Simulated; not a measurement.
Quick settings and what they miss: MgSc₂ (Pm, 6 atoms in the cell)

Self-consistent single point.

```xyz
6
Lattice="3.3996 0.0000 0.0000 0.0000 5.3377 0.0000 -1.6990 0.0000 8.4073" Properties=species:S:1:pos:R:3 pbc="T T T"
Mg     0.0101     0.0000     5.5215
Mg     0.0062     2.6688     7.5608
Sc     1.6982     0.0000     8.2854
Sc     1.6956     0.0000     2.7566
Sc     1.6981     2.6688     4.7908
Sc    -0.0057     2.6688     1.9116
```
Moments meant for the start (each program seeds them in its own way; μB, in the order of the atoms Mg Mg Sc Sc Sc Sc): 0.0 0.0 1.0 0.0 1.0 0.0.

Method: PBEsol, PAW files made with PBE (plane waves).

Base settings: basis.ecutwfc = 420 eV; kpoints.mp_grid.grid = 7 5 3; kpoints.mp_grid.shift = 0.5 0.5 0.5; hamiltonian.xc = pbesol; hamiltonian.pseudopotentials = {kind: paw} (the program's default PAW files); magnetization.spin_polarized = true; scf.occupations.method = methfessel_paxton; scf.occupations.width = 0.1 eV.

Tight run (finer mesh or higher cutoff; not a proven limit): basis.ecutwfc: 420 eV → 590 eV; kpoints.mp_grid.grid: 7 5 3 → 10 7 5; scf.convergence.dr2_threshold: default (1e-07 eV) → 1e-09 eV. It gave Fermi level (on the code's own zero) 7.28 eV; pressure -4.43 GPa; largest force (vector length) 0.144 eV/Å; size of the cell's spin moment 0.77 μB.

Quick runs, as changes from the base:
- A: the base itself
- B: basis.ecutwfc: 420 eV → 210 eV; kpoints.mp_grid.grid: 7 5 3 → 2 2 2
- C: basis.ecutwfc: 420 eV → 295 eV; kpoints.mp_grid.grid: 7 5 3 → 4 4 4
- D: kpoints.mp_grid.grid: 7 5 3 → 4 4 4; scf.convergence.dr2_threshold: default (1e-07 eV) → 0.001 eV

Energies are extrapolated to zero smearing width, which holds to low order in the width alone.

Dashes: time of B, C, under 30 s.

The count of work is k-points × plane waves × bands × iterations; it is no time. Core times come from one kind of shared machine and are given to one figure; runs under 30 s give none.

Pressures in the table are the program's without its Pulay estimate, at a fixed set of plane waves; the tight run's value above holds the estimate.

The starting cell comes from a database of computed structures (which also holds hypothetical and non-ambient phases and stackings), without a prior relaxation at this level. Its lattice was rescaled by a random factor within 2.5 % of one. The moments shrank from their start, and the state reached need not be the lowest. Run B ended in another magnetic state than the tight run: its moments are antiparallel and nearly cancel (net 0.00 μB, absolute 1.21 μB per cell), so its misses also hold this change of state. In the base run, with a pressure of about -4 GPa the cell is away from its equilibrium volume at this level.

```
run  energy less tight (meV/atom)  pressure less tight (GPa)  largest miss in a force vector (eV/Å)  size of the net moment less tight (μB/atom)  count of work / tight  core time / tight (rough)
---  ----------------------------  -------------------------  -------------------------------------  -------------------------------------------  ---------------------  -------------------------
A                             1.3                       0.00                                  0.015                                         0.04                   0.21                        0.2
B                          1213.4                     -36.95                                  0.129                                        -0.13                 0.0044                          –
C                            36.4                      -1.81                                  0.076                                         0.00                  0.045                          –
D                             7.2                      -0.06                                  0.071                                         0.00                  0.069                        0.1
```

Among the runs at the tight run's level, the energy misses run from 1.3 to 1213.4 meV/atom.

Left out of this page: 2 runs of the series outside the window shown, repeating another row's setting, or not comparable.

Keys are those of the program.
